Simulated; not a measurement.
zinc blende SiC, (001) cell, strained to AlN (held in plane at the lattice of AlN): strain +0.53 and +0.53 % in plane, -0.36 % along the normal after relaxing.

```xyz
4
Lattice="3.1135 0.0000 0.0000 0.0000 3.1135 0.0000 0.0000 0.0000 4.3642" Properties=species:S:1:pos:R:3 pbc="T T T"
Si     0.0000     0.0000     0.0000
C      1.5567     0.0000     1.0910
Si     1.5567     1.5567     2.1821
C      0.0000     1.5567     3.2731
```

Values marked by level come from PBE (plane waves to 420 eV, PAW); HSE06 (plane waves to 420 eV, PAW). Geometries and values that name no level are of the first. Spin–orbit coupling is left out; PBE gaps are too small against experiment. Its k-point mesh 10×10×7, Fermi–Dirac width 0.01 eV. HSE06 ran on meshes of its own (6×6×5); its edges and gaps are taken over the mesh and over extra points off it, mostly where PBE has its edges.

All levels ran on one geometry.

| level | mesh | gap (eV) | valence edge over the mean potential (eV) | conduction edge (eV) |
|---|---|---|---|---|
| PBE | 10×10×7 | 1.29 | 7.38 | 8.67 |
| HSE06 | 6×6×5 | 2.15 | 6.78 | 8.93 |
